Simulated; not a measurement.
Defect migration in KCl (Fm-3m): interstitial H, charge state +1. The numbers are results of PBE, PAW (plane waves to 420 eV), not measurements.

64-site cell at the relaxed PBE lattice, the Γ point alone, smearing 0.01 eV, spin-restricted, no finite-size correction. Energies are static. The charge state is imposed; whether it is stable for some Fermi level was not computed. Sites that were not tried may lie lower.

Barriers: single points on a 2×2×2 k-point mesh shifted by half a step at the bands' geometries.

Relaxed starting cell (atoms counted from 1):

```
CELL_PARAMETERS angstrom
     12.75682     0.00000     0.00000
      0.00000    12.75682     0.00000
      0.00000     0.00000    12.75682
ATOMIC_POSITIONS crystal
  K  0.99782 0.00014 0.00122
  K  0.99312 0.00015 0.50429
  K  0.00135 0.50015 0.99880
  K  0.99778 0.50014 0.49967
  K  0.52735 0.00016 0.97017
  K  0.49634 0.00016 0.49922
  K  0.50338 0.50015 0.99395
  K  0.49864 0.50017 0.49573
  Cl 0.28703 0.00012 0.03572
  Cl 0.24756 0.00014 0.50794
  Cl 0.25261 0.50013 0.00115
  Cl 0.24872 0.50014 0.50068
  Cl 0.75927 0.00014 0.99608
  Cl 0.74325 0.00015 0.49183
  Cl 0.75210 0.50014 0.99720
  Cl 0.74776 0.50015 0.49624
  K  0.99468 0.25268 0.24989
  K  0.00092 0.25124 0.74949
  K  0.99464 0.74764 0.24989
  K  0.00088 0.74903 0.74945
  K  0.49493 0.25810 0.24342
  K  0.50136 0.25266 0.74319
  K  0.49486 0.74234 0.24335
  K  0.50136 0.74765 0.74316
  Cl 0.24594 0.24672 0.25134
  Cl 0.25172 0.24691 0.75435
  Cl 0.24591 0.75359 0.25132
  Cl 0.25171 0.75335 0.75431
  Cl 0.74301 0.24701 0.24567
  Cl 0.75065 0.24846 0.74673
  Cl 0.74298 0.75331 0.24566
  Cl 0.75064 0.75183 0.74672
  K  0.22159 0.00015 0.27603
  K  0.25263 0.00013 0.74649
  K  0.24544 0.50015 0.25198
  K  0.25027 0.50014 0.74993
  K  0.75065 0.00016 0.24491
  K  0.75569 0.00014 0.74169
  K  0.74727 0.50017 0.24714
  K  0.75116 0.50014 0.74622
  Cl 0.98950 0.00015 0.24995
  Cl 0.00572 0.00013 0.75432
  Cl 0.99662 0.50015 0.24868
  Cl 0.00115 0.50014 0.74967
  Cl 0.46194 0.00019 0.21056
  Cl 0.50133 0.00015 0.73807
  Cl 0.49612 0.50020 0.24456
  Cl 0.50017 0.50015 0.74512
  K  0.25372 0.25833 0.00232
  K  0.24753 0.25263 0.50262
  K  0.25368 0.74190 0.00227
  K  0.24752 0.74765 0.50262
  K  0.75404 0.25266 0.99605
  K  0.74791 0.25124 0.49640
  K  0.75404 0.74763 0.99604
  K  0.74790 0.74907 0.49639
  Cl 0.00571 0.24693 0.00026
  Cl 0.99824 0.24846 0.49918
  Cl 0.00568 0.75333 0.00024
  Cl 0.99822 0.75183 0.49917
  Cl 0.50278 0.24669 0.99443
  Cl 0.49718 0.24701 0.49153
  Cl 0.50276 0.75362 0.99439
  Cl 0.49717 0.75332 0.49150
  H  0.37421 0.00015 0.12289
```
Cell charge +1.

End state 1 differs by these moves (Å; atoms that move under 0.08 Å are left out):

```csv
atom,element,Δx,Δy,Δz
1,K,-0.07,-0.04,0.01
5,K,-0.24,-0.04,0.41
6,K,0.08,0.03,0.04
9,Cl,-0.47,-0.47,0.00
11,Cl,-0.03,-0.11,-0.06
12,Cl,0.02,0.09,-0.11
13,Cl,-0.11,-0.03,0.06
14,Cl,0.09,0.02,0.11
19,K,-0.03,0.10,-0.08
20,K,-0.04,0.00,-0.08
21,K,0.10,-0.03,0.08
22,K,0.00,-0.04,0.08
23,K,0.17,0.17,0.00
25,Cl,0.06,0.18,-0.02
27,Cl,0.06,0.45,-0.52
28,Cl,-0.02,-0.05,-0.21
29,Cl,0.09,0.09,0.04
31,Cl,0.09,0.01,-0.01
33,K,0.37,0.37,0.00
35,K,0.06,0.00,-0.09
36,K,0.00,-0.07,-0.11
37,K,0.00,0.06,0.09
38,K,-0.07,0.00,0.11
41,Cl,0.18,0.06,0.02
43,Cl,0.09,0.09,-0.04
45,Cl,0.45,0.05,0.52
46,Cl,-0.05,-0.02,0.21
47,Cl,0.01,0.09,0.01
49,K,-0.04,-0.07,-0.01
51,K,-0.04,-0.24,-0.41
52,K,0.04,0.08,-0.04
59,Cl,-0.02,-0.07,-0.07
60,Cl,0.07,0.02,-0.10
61,Cl,-0.07,-0.03,0.07
62,Cl,0.02,0.07,0.10
63,Cl,-0.08,-0.08,0.00
65,H,-1.58,-1.58,0.00
```

What forward and backward barriers to end state 1 does PBE, PAW give?

forward 0.35 eV, backward 0.35 eV; at the saddle point atom 65 has neighbours Cl at 1.32 Å. The saddle point's order was not checked, and it lies on a symmetry element of the cell, where a band can be held.
